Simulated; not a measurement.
Report: wurtzite CdS (P6_3mc), hydrostatic pressure

Cell and atoms are relaxed with PBEsol to each stress (compression positive); bands and masses by r2SCAN with spin-orbit coupling, rigid bands (plane waves, PAW).

```
CdS
1.0
    4.12381     0.00000     0.00000
   -2.06191     3.57133     0.00000
    0.00000     0.00000     6.71000
Cd S
2 2
Direct
  0.33333   0.66667   0.99925
  0.66667   0.33333   0.49925
  0.33333   0.66667   0.37575
  0.66667   0.33333   0.87575
```

```csv
stress (GPa),ln(V/V₀) (%),gap (eV),mean mₑ*
-2.40,4.34,1.580,0.167
-1.60,2.78,1.619,0.169
-0.80,1.35,1.653,0.171
0,0,1.688,0.172
0.80,-1.27,1.717,0.174
1.60,-2.46,1.745,0.175
3.20,-4.70,1.798,0.177
4.80,-6.73,1.844,0.180
```

 Masses are conductivity masses at 300 K in electron masses, harmonic means over x, y and z.

### Question
Estimate the bulk modulus from the two loads next to zero.

### Answer
B ≈ −Δp/Δln V = 1.60 GPa/2.62 % = 61 GPa (PBEsol), a mean over this interval.

### Question
How fast does the gap move on either side of zero load?

### Answer
Under tension, (1.619 − 1.688) eV over -1.60 GPa = 43 meV/GPa, or about -2.5 eV per unit ln V; under compression, (1.745 − 1.688) eV over 1.60 GPa = 36 meV/GPa, or about -2.3 eV per unit ln V. The two slopes part by 7 meV/GPa, more than the band edges' resolution of about 0.002 eV explains. The outer rows show the same trend: the gap gains less per GPa at high pressure than under tension.

Masses are those of dilute carriers in rigid bands with one relaxation time, without polarons. Third decimals of gaps are kept for the arithmetic. Every relaxation keeps the wurtzite phase (space group P6_3mc under this load), so a transition, a distortion that breaks the symmetry or fracture can't show.
